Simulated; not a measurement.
Runs on several systems. Levels: (1) DFT, LDA, plane waves, the program's default PAW files; (2) DFT, PBEsol, plane waves, the program's default PAW files; (3) DFT, PBE, plane waves, the program's default PAW files; (4) DFT, r2SCAN, plane waves, the program's default PAW files; (5) DFT, PBEsol, plane waves, the program's default PAW files, spin-polarised. Common settings: task = single point, kind of files = paw, scf.occupations.method = fermi_dirac, output.forces = true, binding of workers (--pin) = off, k-point pools (--kpoint-pools) = 1, memory maximum (--max-ram) = 8GiB, accuracy = medium (default), basis.precision = auto (default), scf.eigensolver.kind = auto (default), scf.mixing.algorithm = auto (default), scf.mixing.preconditioner = auto (default), scf.lower_state_search = light (default).

One run each, counts alone.

```csv
no.,system,kind,level,kpoints.mp_grid.grid,hamiltonian.xc,scf.occupations.width,magnetization.spin_polarized,cell edges (Å),k-points after symmetry,bands at the start,electrons,layout,applications of H to a band
1,"ZrFeF6, atoms displaced (from the phase in space group 148, mp-562418) (F6FeZr), 8 atoms, spin-polarised from a ferromagnetic start (4 μB on Fe)","compound, bulk, spin-polarised",(1),4×4×4,lda,0.05 eV,true,5.6×5.6×5.6,36,45,70,4 threads,105920
2,"Rb2Te3, atoms displaced (from the phase in space group 62, mp-2095) (Rb8Te12), 20 atoms","compound, long cell",(2),1×2×4,pbesol,0.05 eV,not set,16.2×10.8×4.8,6,152,264,4 threads,15872
3,"Au (from the phase in space group 2, mp-1238808), 2 atoms","metal, bulk",(2),8×8×6,pbesol,0.1 eV,not set,2.8×2.8×5.2,196,23,38,4 threads,69173
4,"P3N5 (from the phase in space group 15, mp-567907) (N10P6), 16 atoms","compound, bulk",(1),6×6×4,lda,0.05 eV,not set,5.0×5.0×9.2,47,56,80,4 threads,49843
5,"Fe2Ge (from the phase in space group 194, mp-20432) (Fe4Ge2), 6 atoms, spin-polarised from a ferromagnetic start (4 μB on Fe)","compound, bulk, spin-polarised",(1),6×6×6,lda,0.05 eV,true,4.1×4.1×5.0,28,65,92,4 threads,93488
6,"Te, long cell, atoms displaced (from the phase in space group 152, mp-19) (Te12), 12 atoms","compound, long cell",(3),6×6×1,pbe,0.05 eV,not set,4.6×4.6×23.6,20,108,192,4 threads,35611
7,"AlH3, primitive cell, atoms displaced (from the phase in space group 227, mp-1106356) (H12Al4), 16 atoms","compound, bulk",(4),4×4×4,r2scan,0.05 eV,not set,6.3×6.3×6.3,36,28,24,4 threads,16878
8,"TmAs, atoms displaced (from the phase in space group 225, mp-1101), 2 atoms, spin-polarised from a ferromagnetic start (2 μB on Tm)","compound, bulk, spin-polarised",(5),6×6×6,pbesol,0.05 eV,true,4.0×4.0×4.0,112,24,38,4 threads,268477
```

Changes, each made alone in every run:
A. scf.eigensolver.kind: auto (default) → davidson
B. scf.eigensolver.full_accuracy: false (default) → true

Problem. For which of these systems does each change cut the applications of H to a band by over a quarter (and by three or more), and for which does it raise them so?

Solution. 
- A helps for no system and costs for 1, 2, 3, 5, 6, 7, 8; within the bar: 4. Ratios by kind (compound, bulk, spin-polarised: 1.3 to 1.6).
- B helps for no system and costs for 1, 2, 3, 4, 5, 6, 7, 8. Ratios by kind (compound, bulk, spin-polarised: 2.6 to 2.8).

```tsv
no.	before	A (ratio)	B (ratio)
1	105920	138022 (1.3)	291964 (2.8)
2	15872	20876 (1.3)	37778 (2.4)
3	69173	91952 (1.3)	140615 (2.0)
4	49843	61714 (1.2)	123320 (2.5)
5	93488	152413 (1.6)	244888 (2.6)
6	35611	50247 (1.4)	81209 (2.3)
7	16878	22105 (1.3)	36686 (2.2)
8	268477	344746 (1.3)	747151 (2.8)
```

Pairs with a ratio agree in their result (bars such as 1.0 meV/atom in energy, 10 meV/Å in forces (largest component), 0.020 μB/atom in magnetization, 0.020 μB/atom in absolute magnetization). An iteration's cost differs between solvers, so these counts don't give the time.

Keys are those of the program.
